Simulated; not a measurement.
## (Zn,Cd)S: CdZnS₂

A 16-atom cell of (Zn,Cd)S started in the wurtzite structure, site fractions Zn 0.500, Cd 0.500, short-range order 0.00 among the nearest mixed sites of the first mixed sublattice (0 is random, a negative value favours unlike neighbours), space group Pm at the end.

The mixing enthalpy is taken against the end members in the wurtzite type (which need not be the stable form of ZnS), relaxed in the same cell and mesh.

Levels used, each named beside its values: PBE (plane waves to 420 eV, PAW); HSE06 (plane waves to 420 eV, PAW). Geometries and values that name no level are of the first. Spin–orbit coupling is left out; PBE gaps are too small against experiment. Its k-point mesh 3×4×4, Fermi–Dirac width 0.01 eV. HSE06 ran on meshes of its own (2×3×3); its edges and gaps are taken over the mesh and over extra points off it, mostly where PBE has its edges.

volume per atom: 22.94 Å³
Cd–S bonds (within 1.22 times the sum of covalent radii): 2.546 Å on average, from 2.519 to 2.580 (16)
S–Zn bonds (within 1.22 times the sum of covalent radii): 2.384 Å on average, from 2.342 to 2.420 (16)
mixing enthalpy per site of the mixed sublattice: 34 meV
departure of the mean lattice parameter from Vegard's line: under 0.15 %, inside the noise of the relaxations
PBE gap over the mesh and listed points off it: 1.43 eV
HSE06 gap (2×3×3 mesh): 2.53 eV
gap bowing from this cell (PBE): 0.7 eV
gap bowing from this cell (HSE06): 0.7 eV

```
CELL_PARAMETERS angstrom
      8.05059     0.00000     0.00000
      0.00000     6.95771    -0.00041
      0.00000    -0.00039     6.55148
ATOMIC_POSITIONS crystal
  Cd 0.98835 0.33848 0.00154
  Cd 0.51165 0.33848 0.00154
  Cd 0.25000 0.82519 0.00261
  Zn 0.75000 0.83425 0.99939
  Cd 0.25000 0.16467 0.49756
  Zn 0.75000 0.16041 0.49811
  Zn 0.51067 0.66901 0.49956
  Zn 0.98933 0.66901 0.49956
  S  0.98380 0.34218 0.39109
  S  0.51620 0.34218 0.39109
  S  0.25000 0.80710 0.39300
  S  0.75000 0.83747 0.36560
  S  0.25000 0.17192 0.88659
  S  0.75000 0.14347 0.85835
  S  0.51622 0.67808 0.86121
  S  0.98378 0.67808 0.86121
```
